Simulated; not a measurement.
Functionals compared on Cl on the 1x1 (111) surface of ceria (cut with top plane O), one in a 2x2 cell, started at the site 'over O at depth 1.6 Å', in the program (plane waves, PAW). The structure was relaxed with PBE; the other rows are single points on it, each with its references at the same level. Cutoff 420 eV (500 eV for r2SCAN). The points keep PBE's geometry, so the relaxation of a polaron and the settling of charge on one site are left out. All four functionals used the mesh 3x3x1.

Host crystal: ceria, with a band gap (PBE, scalar-relativistic without spin-orbit coupling).

Model: 37-atom slab, 7.8 Å thick at the start under the adsorbate (thin: gaps and levels are the slab's own), 3x3x1 mesh, Fermi-Dirac 0.01 eV, dipole correction, 16 atoms held, the rest relaxed; start symmetry kept, larger cells not searched; spin-polarised, ending with about 1.0 μB a cell, a value that depends on the mesh; orders that need a larger cell were not tried, no spin-orbit, no U, no dispersion correction. The slab shows no gap over 0.04 eV on its mesh. It is one chosen start, not shown to be the lowest state of the adsorbate. These notes are the PBE run's. r2SCAN: The program's check for a lower electronic state was not made. HSE06: The program's check for a lower electronic state was not made. Adsorption energies are against ½ Cl2(g). A negative adsorption energy means that the adsorbate is more stable on the surface than in its reference.

```
functional  adsorption energy (eV)
----------  ----------------------
PBE                           0.78
RPBE                          0.96
r2SCAN                        0.67
HSE06                         1.08
```

The program is an electronic-structure code.
